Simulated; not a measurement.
Consider a 16-atom cell of (Si,C) started in the hexagonal diamond (lonsdaleite) structure, site fractions Si 0.875, C 0.125, short-range order -0.14 in the first shell of the mixed sites (0 is random, a negative value favours unlike neighbours), space group Cm at the end. Its start:

```yaml
crystal:
  lattice:
    - [-3.64210, -0.01879, -6.00283]
    - [3.64210, -0.01879, -6.00283]
    - [3.64210, -6.30955, -0.01967]
  atoms:
    - { symbol: C, position: [0.30985, 0.65104, 0.15880] }
    - { symbol: Si, position: [0.79367, 0.12796, 0.16572] }
    - { symbol: Si, position: [0.29393, 0.63387, 0.66772] }
    - { symbol: Si, position: [0.80160, 0.12620, 0.66772] }
    - { symbol: Si, position: [0.65587, 0.39448, 0.31233] }
    - { symbol: Si, position: [0.20681, 0.84355, 0.31233] }
    - { symbol: Si, position: [0.70371, 0.37114, 0.83257] }
    - { symbol: Si, position: [0.22645, 0.86013, 0.86632] }
    - { symbol: Si, position: [0.89030, 0.54655, 0.33027] }
    - { symbol: Si, position: [0.37682, 0.06003, 0.33027] }
    - { symbol: Si, position: [0.90056, 0.56070, 0.83985] }
    - { symbol: C, position: [0.38008, 0.03584, 0.84424] }
    - { symbol: Si, position: [0.14847, 0.48275, 0.16572] }
    - { symbol: Si, position: [0.58480, 0.95332, 0.13148] }
    - { symbol: Si, position: [0.14899, 0.39075, 0.68733] }
    - { symbol: Si, position: [0.57808, 0.96167, 0.68733] }
```

The mixing enthalpy is taken against the end members in the hexagonal diamond (lonsdaleite) type (which need not be the stable form of Si and C), relaxed in the same cell and mesh.

Values marked by level come from PBE (plane waves to 420 eV, PAW); HSE06 (plane waves to 420 eV, PAW). Geometries and values that name no level are of the first. Scalar-relativistic, without spin–orbit coupling; PBE gaps are too small against experiment. Its k-point mesh 4×4×4, Fermi–Dirac width 0.01 eV. HSE06 ran on meshes of its own (3×3×3); its edges and gaps are taken over the mesh and over extra points off it, mostly where PBE has its edges.

| end member | weight | volume per atom (Å³) |
|---|---|---|
| Si | 0.875 | 20.44 |
| C | 0.125 | 5.71 |

Problem. Predict the alloy's volume, bond lengths, mixing enthalpy and gap.

Solution. 
- volume per atom: 17.44 Å³
- Si–Si bonds: 2.343 Å on average, from 2.261 to 2.409 (24)
- C–Si bonds: 1.998 Å on average, from 1.976 to 2.015 (8)
- mixing enthalpy per site of the mixed sublattice: 140 meV
- departure of the mean lattice parameter from Vegard's line: -0.9 %
- PBE gap over the mesh and listed points off it: closed or nearly so
- HSE06 gap (3×3×3 mesh): 0.37 eV
